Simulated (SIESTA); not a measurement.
Worked example: relaxation of cell and atoms of MgSi (C2/m, 12 atoms in the cell) in SIESTA.

Computed with LDA PW92, numerical atomic orbitals TZP, PseudoDojo LDA standard norm-conserving potentials (rewritten from UPF to PSML) (SIESTA).

```xyz
12
Lattice="5.5150 -2.0332 0.0000 5.5150 2.0332 0.0000 -2.8358 0.0000 10.0880" Properties=species:S:1:pos:R:3 pbc="T T T"
Mg     1.7180     0.0000     0.8932
Mg     6.4762     0.0000     9.1948
Mg     2.1600     0.0000     6.9369
Mg     6.0342     0.0000     3.1511
Mg    -1.0787     0.0000     7.6522
Mg     9.2729     0.0000     2.4359
Si     2.3255     0.0000     3.8549
Si     5.8687     0.0000     6.2331
Si    -0.1504     0.0000     4.8574
Si     8.3446     0.0000     5.2306
Si     4.6843     0.0000     0.8323
Si     3.5099     0.0000     9.2558
```

Reference input (self-consistent single point, DFT, LDA PW92, numerical atomic orbitals TZP, PseudoDojo LDA standard norm-conserving potentials (rewritten from UPF to PSML)): XC.functional = LDA; XC.authors = PW92; potentials = PseudoDojo LDA standard; PAO.BasisSize = TZP; PAO.EnergyShift = 0.01 Ry; MeshCutoff = 300 Ry; kgrid.MonkhorstPack = 5 5 2; OccupationFunction = FD; ElectronicTemperature = 0.1 eV; MaxSCFIterations = 150; SCF.Mixer.Method = Pulay; SCF.Mixer.Weight = 0.1. This run's input differs from it in these lines:

```diff
@@ -36,3 +36,3 @@
 PAO.EnergyShift              0.01 Ry
-MeshCutoff                   300 Ry
+MeshCutoff                   180 Ry
 %block kgrid.MonkhorstPack
@@ -51,2 +51,7 @@
 Diag.ParallelOverK           true
+MD.TypeOfRun                 Broyden
+MD.Steps                     40
+MD.MaxForceTol               0.02 eV/Ang
+MD.VariableCell              true
+MD.MaxStressTol              0.05 GPa
 WriteForces                  true
```

Log, with long lists cut:

```
        iscf     Eharris(eV)        E_KS(eV)     FreeEng(eV)     dDmax    Ef(eV) dHmax(eV)
   scf:    1   -10335.528439   -10364.907025   -10365.007974  1.643782 -3.766302  7.034068
   scf:    2   -10367.200582   -10366.223598   -10366.322480  0.039818 -3.733809  4.881514
   scf:    3   -10367.589055   -10366.966723   -10367.063017  0.034599 -3.708876  3.615438
   scf:    4   -10367.662173   -10367.457271   -10367.554958  0.055113 -3.671301  1.435324
   scf:    5   -10367.535845   -10367.514220   -10367.613912  0.031817 -3.687008  0.362943
   scf:    6   -10367.513540   -10367.517468   -10367.618165  0.007097 -3.689958  0.188833
   scf:    7   -10367.524438   -10367.523423   -10367.622815  0.008407 -3.700033  0.063870
   scf:    8   -10367.520594   -10367.522826   -10367.622692  0.001842 -3.701187  0.087574
   scf:    9   -10367.523690   -10367.524024   -10367.623205  0.002130 -3.703437  0.043818
   scf:   10   -10367.523785   -10367.524015   -10367.623429  0.000681 -3.703203  0.003543
   scf:   11   -10367.524010   -10367.524013   -10367.623430  0.000049 -3.703233  0.003012
   scf:   12   -10367.524038   -10367.524026   -10367.623431  0.000125 -3.703428  0.000656
   scf:   13   -10367.524025   -10367.524025   -10367.623431  0.000008 -3.703442  0.000541
SCF Convergence by DM+H criterion
max |DM_out - DM_in|         :     0.0000082307
max |H_out - H_in|      (eV) :     0.0005406715
SCF cycle converged after 13 iterations

Using DM_out to compute the final energy and forces

siesta: E_KS(eV) =           -10367.5240

siesta: E_KS - E_eggbox =    -10367.5240

siesta: Atomic forces (eV/Ang):
     1   -0.023909    0.000000   -0.009160
   [... lines left out ...]
siesta: Pressure (static):        -17.69558906  kBar
siesta: Pressure (total):        -17.69558906  kBar
No target stress found, assuming hydrostatic MD.TargetPressure.
Target stress (kBar)
outcell: Cell volume (Ang**3)        :    219.5479
        iscf     Eharris(eV)        E_KS(eV)     FreeEng(eV)     dDmax    Ef(eV) dHmax(eV)
siesta: Pressure (static):         -0.23776557  kBar
siesta: Pressure (total):         -0.23776557  kBar
outcell: Cell volume (Ang**3)        :    219.5479
siesta: FreeEng =    -10367.689241
   [... lines left out ...]
  11  4.558   1.241   0.055   0.111   0.945   0.618   0.832  -0.465  -0.343
             -0.306   0.532   0.612   0.398   0.056   0.065   0.072   0.083

              0.053
  12  4.558   1.241   0.055   0.111   0.945   0.618   0.832  -0.465  -0.343
             -0.306   0.532   0.612   0.398   0.056   0.065   0.072   0.083

              0.053

mulliken: Qtot =       84.000

Mulliken Atomic Populations:
Atom #   charge [q] valence [e]  Species
     1     0.329456    9.670544  Mg
     2     0.329455    9.670545  Mg
     3     0.440954    9.559046  Mg
     4     0.440962    9.559038  Mg
     5     0.396762    9.603238  Mg
     6     0.396761    9.603239  Mg
     7    -0.382061    4.382061  Si
     8    -0.382059    4.382059  Si
     9    -0.226980    4.226980  Si
    10    -0.226980    4.226980  Si
    11    -0.558134    4.558134  Si
    12    -0.558136    4.558136  Si
 Total    -0.000000
```

The relaxation ended unconverged. 

The starting cell comes from a database of computed structures (which also holds hypothetical and non-ambient phases and stackings), without a prior relaxation at this level. Values carry the incompleteness of an atom-centred basis.

Cost on one core of a shared machine: roughly 30 min.
